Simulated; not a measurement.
## How the formation enthalpy of ZnSnO3 (R-3, No. 148; structure not from a measured cell) moves with the method

No measured value is used here.

| level (code) | value (eV/atom) |
|---|---|
| LDA | (withheld) |
| PBE | -1.489 |
| PBEsol | -1.578 |
| PBE-D3(BJ) | -1.554 |
| PBE-D4 | -1.597 |

Q: What belongs in the gaps?

A: 
- LDA, value (eV/atom): -1.809

Density-functional levels without +SOC have no spin–orbit coupling, which shifts binding energies of heavy elements. LDA, PBE, PBEsol, PBE-D3(BJ), PBE-D4: the relaxation could not lower the start's symmetry, so the cell can be a saddle point above a distorted one. Each level is taken at its own relaxed cell. The program's density-functional and Hartree–Fock values are scalar-relativistic unless marked +SOC, with PAW data made under PBE.
